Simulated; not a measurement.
Base system: CdTe in the zinc blende structure (space group F-43m, No. 216; a = 6.490 Å).

It is then changed as follows: Se takes the place of Te on all its sites, then cell and atoms are relaxed.

Levels (PAW, earlier PAW set): PBEsol (420 eV, no SOC); r2SCAN (500 eV, scalar-relativistic without spin-orbit coupling).

The geometry is relaxed with PBEsol.

- PBEsol hole mass = 0.050, 0.66, 0.66 mₑ (at Γ)
- PBEsol gap character = direct at Γ
- PBEsol band gap = 0.48 eV

With r2SCAN at the same geometry, the hole mass (degenerate bands, along [100]) changes from 0.050, 0.66, 0.66 mₑ (at Γ) to 0.10, 0.67, 0.67 mₑ (at Γ); the gap character remains direct at Γ; the band gap grows by 0.61 eV, from 0.48 eV to 1.09 eV.

Single points use the geometry relaxed with PBEsol. Masses are band curvatures over ±0.01 Å⁻¹ around the edge. No phonon test of stability was made.
